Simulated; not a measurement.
## Step by step: energy of one form of Si over another

We look at the energy of one form of Si over another. The value is E(A) − E(B), in meV per atom.

A: Si (I4₁32), 4 atoms in the cell; this is a structure built by hand that this text hasn't matched to a measured one.
```
CELL_PARAMETERS angstrom
     -3.21644     3.21644     3.21644
      3.21644    -3.21644     3.21644
      3.21644     3.21644    -3.21644
ATOMIC_POSITIONS crystal
  Si 0.25000 0.50000 0.00000
  Si 0.50000 0.00000 0.25000
  Si 0.00000 0.25000 0.50000
  Si 0.25000 0.25000 0.25000
```

B: Si (diamond, Fd-3m), 2 atoms in the cell. Conventional cell: a = 5.470 Å, b = 5.470 Å, c = 5.470 Å, α = 90.00°, β = 90.00°, γ = 90.00°.

Method: PAW, neutral cells at 0 K with nuclei at rest, on structures from PBE. The program runs with its default PAW set. A dispersion term (D3(BJ), or D4 for r2SCAN) was computed beside these levels and is taken off wherever the name lacks it. No phonons were computed, so the higher form may be unstable once its symmetry is let go.

Total energies of the cells in eV, at zero smearing width. They compare only within one column; the weights balance every element.

```
cell             atoms  weight          PBE
---------------  -----  ------  -----------
A: Si (I4₁32)        4      +1  -2539.06605
B: Si (diamond)      2      −2  -1271.61962
```

PBE: (-2539.06605) − 2 × (-1271.61962) = 4.173 eV; dividing by 4 atoms gives 1043 meV/atom.

What follows from the PBE value: Against the thermal energy at 300 K, k_BT = 25.9 meV, the difference of 1043.3 meV per atom is 40 k_BT. To turn the order at 1000 K, where k_BT = 86.2 meV, the higher one would need 12 k_B per atom more entropy.
